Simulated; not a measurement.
L1₀ (CuAu-type) FePd, treated with RPBE (plane waves, PAW).

Numerical settings: plane-wave cutoff 520 eV, 20×20×16 k mesh (along the axes of the cell as run), Fermi–Dirac smearing 0.05 eV, spin-polarised with parallel moments, scalar-relativistic PAW data made under PBE.

Energies at three volumes about the minimum:

```
V (Å³/atom)  E − E_lowest (meV/atom)
-----------  -----------------------
14.004                          2.74
14.290                          0.00
14.576                          2.54
```

Q: Fit a parabola by hand: where is the minimum, and what is the bulk modulus?

A: Slopes: (0.00 − 2.74)/(14.290 − 14.004) = -9.580 and (2.54 − 0.00)/(14.576 − 14.290) = 8.881 meV/Å³. Curvature E″ = 2 × (8.881 − (-9.580))/(14.576 − 14.004) = 64.549 meV/Å⁶. From the middle of the first interval, the slope vanishes at V0 = 14.1470 − (-9.580)/64.549 = 14.295 Å³/atom. B = V0 E″ = 14.295 × 64.549 meV/Å³ × 0.1602 GPa per meV/Å³ = 148 GPa. The full Birch–Murnaghan fit to all volumes gives V0 = 14.290 Å³/atom and B0 = 148 GPa.

Shape and atoms are relaxed at each volume.

Note: the bulk modulus comes from volumes at which shape and atoms were relaxed.

The program is an electronic-structure code.
